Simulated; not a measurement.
The parent structure is CaS in the rock salt structure (space group Fm-3m, No. 225; a = 5.712 Å). Axes: x, y, z lie along the cube axes.

The values are results of PBE (PAW; 420 eV plane waves; scalar-relativistic without spin-orbit coupling), not measurements.

One thing is altered: uniaxial strain ε_zz = +1.50 %, all other strain components held at zero; the atoms relax in the strained cell.

### Question
Predict the stress tensor and what it implies for the stiffness.

### Answer
Stress of the strained cell less that of the base (GPa, compression positive):
```
  -0.35    0.00    0.00
   0.00   -0.35    0.00
   0.00    0.00   -1.68
```

Then −Δσ_ii/ε with ε = 0.0150 gives secant stiffness values (nonlinear terms included at this strain): C33 ≈ 112 GPa, C13 ≈ 23 GPa and C23 ≈ 23 GPa.

Stability against distortions was not tested.
